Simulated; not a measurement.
**Ta2N: element substitutions**

Base system: Ta2N in the anti-CdI2 type structure (space group P-3m1, No. 164; a = 3.051 Å, c = 4.799 Å).

Each row replaces one element on all its sites; cell and atoms are relaxed.

Calculations: PBEsol-D3(BJ) (PAW, scalar-relativistic without spin-orbit coupling).

```csv
case,lattice parameter a,c/a ratio
base,305.1 pm,1.573
N → As,327.8 pm,(withheld)
N → Bi,328.5 pm,1.990
Ta → W,(withheld),1.890
```

### Question
Complete the table.

### Answer

- N → As, c/a ratio: 1.698
- Ta → W, lattice parameter a: 278.4 pm

Whether these cells are dynamically stable was not tested. As relaxed here, Ta2As, Ta2Bi and W2N are hypothetical phases, not in the database extracts checked. The final runs are not spin-polarised. An odd electron count without spin: Ta2As, Ta2N, Ta2Bi and W2N. Ta2Bi and W2N changed shape or symmetry markedly on relaxing and may have left the parent's structure type.
